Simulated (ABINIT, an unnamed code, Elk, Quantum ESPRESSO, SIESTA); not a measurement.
## Code comparison for CsAu (Pm-3m, 2 atoms in the cell)

Self-consistent single point.

```
CsAu
1.0
    4.18306     0.00000     0.00000
    0.00000     4.18306     0.00000
    0.00000     0.00000     4.18306
Cs Au
1 1
Direct
  0.00000   0.00000   0.00000
  0.50000   0.50000   0.50000
```

Shared settings, as the unnamed code writes them: kpoints.mp_grid.grid = 6 6 6; magnetization.spin_orbit = true; scf.occupations.method = fermi_dirac; scf.occupations.width = 0.0037 Ry. Potentials and cutoffs stand in the table.

```json
[
 {"code": "ABINIT", "model": "PBEsol, spin-orbit coupling, norm-conserving pseudopotentials (PseudoDojo nc-fr-04 PBEsol standard)", "pressure (GPa)": "-0.35", "gap on the mesh (eV)": "0.784", "cutoff": "1034 eV"},
 {"code": "Elk", "model": "PBEsol, spin-orbit coupling in second variation, all-electron FP-LAPW, Elk's shipped species files, APW+lo basis with extra local orbitals", "pressure (GPa)": "–", "gap on the mesh (eV)": "0.872", "cutoff": "rgkmax 8"},
 {"code": "unnamed code", "model": "PBEsol with spin-orbit coupling, default PAW files made with PBE", "pressure (GPa)": "-0.32", "gap on the mesh (eV)": "–", "cutoff": "30.9 Ry"},
 {"code": "Quantum ESPRESSO", "model": "PBEsol, spin-orbit coupling, PseudoDojo fully relativistic norm-conserving (PBESOL) pseudopotentials", "pressure (GPa)": "-0.34", "gap on the mesh (eV)": "0.784", "cutoff": "80 Ry"},
 {"code": "SIESTA", "model": "GGA PBEsol with spin-orbit coupling, numerical atomic orbitals TZP, PseudoDojo PBEsol fully relativistic norm-conserving potentials (rewritten from UPF to PSML)", "pressure (GPa)": "–", "gap on the mesh (eV)": "0.614", "cutoff": "grid 350 Ry"}
]
```

A dash marks a value that a program does not give, or that is left out as unsure.

No gap is tabulated for the unnamed code: it is not read from that output, or partly filled or unconverged empty levels leave it unsure.

Gaps are read on the mesh.

The spread over the programs that give each value: pressure within 0.03 GPa; gap on the mesh within 0.258 eV.

SIESTA uses small atom-centred bases, whose incompleteness enters pressures, forces and empty levels differently from a plane-wave cutoff. Elk treats all electrons, but the usual bases taken here (sphere radii, linearisation, local orbitals, empty states) were not tested for convergence, so the values are no reference for the others. The unnamed code's pressure is given at a fixed set of plane waves, as the other plane-wave codes print theirs. In the gap, SIESTA (by 0.170) lies more than 0.12 eV from the median of the plane-wave programs.

The starting cell comes from a database of computed structures (which also holds hypothetical and non-ambient phases and stackings), without a prior relaxation at this level. Its lattice was rescaled by a random factor within 2.5 % of one.

Left out of this page: FLEUR (with a known weakness of the program).

Keys are those of the unnamed code.
